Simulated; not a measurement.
## Ge, thickness series

The reference is Ge in the diamond structure (space group Fd-3m, No. 227; a = 5.700 Å).

Free-standing (001) slabs cut from the diamond structure, with 15 Å of vacuum; a layer is one atomic plane with one atom per 1×1 surface cell, so surface dimers can't form. The in-plane cell is relaxed, and the slabs of one and two layers contract strongly into denser sheets that are no longer diamond-like. The two-layer cell contracts unequally and becomes rectangular, with a second in-plane parameter of 3.705 Å; the other cells stay square.

Method: PBE-D3(BJ), no spin polarisation, no spin-orbit coupling.

Notes on the quantities. excess energy of both faces together per cell area: slab less bulk energy over the relaxed cell's area, counted once (uncertain by up to 0.03 J/m²); in slabs this thin it is not a converged surface energy of diamond-structure Ge; layer's space group: with vacuum.

| variant | shortest interatomic distance | excess energy of both faces together per cell area | layer's space group | in-plane lattice parameter a |
|---|---|---|---|---|
| base | 2.468 Å | – | – | 4.031 Å |
| 1 layer | 2.586 Å | [?] | [?] | 2.586 Å |
| 2 layers | 2.553 Å | 1.98 J/m² | [?] | 2.578 Å |
| 3 layers | 2.437 Å | 2.77 J/m² | [?] | 3.884 Å |

Estimate the withheld energy, and work out the space groups from the stacking of the (001) planes. The energy need not change steadily with thickness, since the structure changes too.


- 1 layer, excess energy of both faces together per cell area: 2.10 J/m²
- 1 layer, layer's space group: P4/mmm (No. 123)
- 2 layers, layer's space group: Pmma (No. 51)
- 3 layers, layer's space group: P-4m2 (No. 115)

Slab and bulk use different k-meshes, which limits the precision of the excess energy. Relaxations keep the symmetry of their start, so a distortion to a lower symmetry or another phase is not found. The base started in C2/m and relaxed to Fd-3m at this level.
